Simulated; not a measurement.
Start from InAs in the zinc blende structure (space group F-43m, No. 216; a = 6.087 Å).

All numbers come from PBEsol (plane waves to 420 eV, PAW, spin-orbit coupling left out).

One change was made to it. Results:

| quantity | base | after |
|---|---|---|
| space group | F-43m (No. 216) | F-43m (No. 216) |
| density | 5.59 g/cm³ | 7.41 g/cm³ |
| shortest interatomic distance | 263.6 pm | 234.0 pm |

Question: What was done to the base?
A. In → Ru
B. As → Sb
C. As → Ru
D. In → B

Answer: A, In → Ru. For comparison, the density in the other runs: As → Ru gives 6.95 g/cm³; As → Sb gives 5.67 g/cm³; In → B gives 5.25 g/cm³.

Relaxations started from symmetric cells, and stability against distortions was not tested. As relaxed here, RuAs and InRu are hypothetical phases, not in the database extracts checked. All final runs are without spin polarisation. An odd electron count without spin: RuAs and InRu.

The program is a quantum-chemistry and plane-wave code.
